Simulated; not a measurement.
## Point defect Ga on the Si site in 4H silicon carbide

Calculation: PBE, PAW (plane waves to 420 eV). Cell: 256 sites, 4×2×2 repeats of a cell of 16 atoms; final energies on a 2×2×1 shifted mesh. Site at the start: the Si(k) site. Finite-size correction: monopole term and site-potential alignment. Dielectric constants: PBE linear response of the host. Host gap at this level: 2.22 eV. A cell of this size leaves errors of a few tenths of an eV. PBE underestimates the host's gap, which shifts levels and can delocalise carriers. Spin–orbit coupling is left out. Each state is the lowest found from its start.

Charges with a result: +1, 0, −1. Others weren't obtained, and one of them could lie lower, also by skipping a charge.

```csv
charge,moment (μB),largest move off a lattice site (Å),image correction with alignment (eV)
+1*,not spin-polarised,0.12,–
0†,quenched,0.12,0.00
−1,not spin-polarised,0.12,0.10
```

* At this level the carrier isn't localised at the defect: at charge +1 holes occupy the valence band. Such a state is shallow or no state of the defect, and this cell gives it no level.

† Not settled in this cell, so no level is given: charge 0: a level filled in part, carriers not clearly localised.

Starting moments that weren't kept: charge 0 began with 1 μB and ended with 0.0.

Flagged in the runs: a doubtful potential alignment, a host whose relaxation on this sampling wasn't shown to rest.
